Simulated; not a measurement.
# CsSnBr₃ in the cubic perovskite structure (space group Pm-3m, No. 221)

CsSnBr3 has the cubic space group Pm-3m (No. 221), the cubic perovskite structure, Pearson symbol cP5. Conventional cell: a = 5.829 Å, b = 5.829 Å, c = 5.829 Å, α = 90.00°, β = 90.00°, γ = 90.00°. Cs on 1a is surrounded by 12 Br at 4.122 Å (cuboctahedral). Sn on 1b is surrounded by 6 Br at 2.914 Å (octahedral). Br on 3c is coordinated by 2 Sn at 2.914 Å and 4 Cs at 4.122 Å (octahedral). (Neighbours: up to the widest gap in distance over summed covalent radii, below 1.35, at either atom; cation-cation and far metal-metal contacts left out.)

All numbers come from Kohn–Sham DFT with the r2SCAN functional, run with PAW and 500 eV plane waves, no SOC. Settings: 6×6×6 k-points, 0.05 eV Fermi–Dirac smearing.

| Item | Value |
|---|---|
| Volume per atom | 39.61 Å³ |
| Density | 4.12 g/cm³ |
| Band gap | 0.64 eV, direct at R |
| Electron mass (degenerate bands, along [100]) | 0.046, 0.82, 0.82 mₑ |
| Hole mass | 0.060 mₑ |
| Lowest conduction-band minima above the VBM | R along ⟨111⟩ 0.64 eV |
| Total energy | -4021.984 eV/atom (σ→0; compares only within this code and set-up) |

Masses are band curvatures over ±0.01 Å⁻¹ around the edge. Whether these cells are dynamically stable was not tested. Many cubic perovskites are stable only at high temperature; tilts and polar distortions were not tested.
